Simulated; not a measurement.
Data:

```yaml
crystal:
  lattice:
    - [0.00000, 3.03833, 3.03833]
    - [3.03833, 0.00000, 3.03833]
    - [3.03833, 3.03833, 0.00000]
  atoms:
    - { symbol: Ga, position: [0.00000, 0.00000, 0.00000] }
    - { symbol: Sb, position: [0.25000, 0.25000, 0.25000] }
```

Method: PBE with spin-orbit coupling, rigid bands (plane waves, PAW). Condition of this run: hydrostatic pressure of 0.9 GPa (compression positive) (the target of the relaxation). Cell: cell and atoms relaxed with PBEsol, then loaded as said.

Is this a good metal at this level?

No. No gap is resolved, and few carriers conduct, as in a semimetal or a zero-gap semiconductor. N(E_F) = 0.00087 states/eV a cell at 300 K and the Drude plasma energy along the best axis is 0.114 eV, tens of times under that of a simple or noble metal. Real GaSb is a semiconductor, whose gap PBE with spin-orbit coupling closes here.
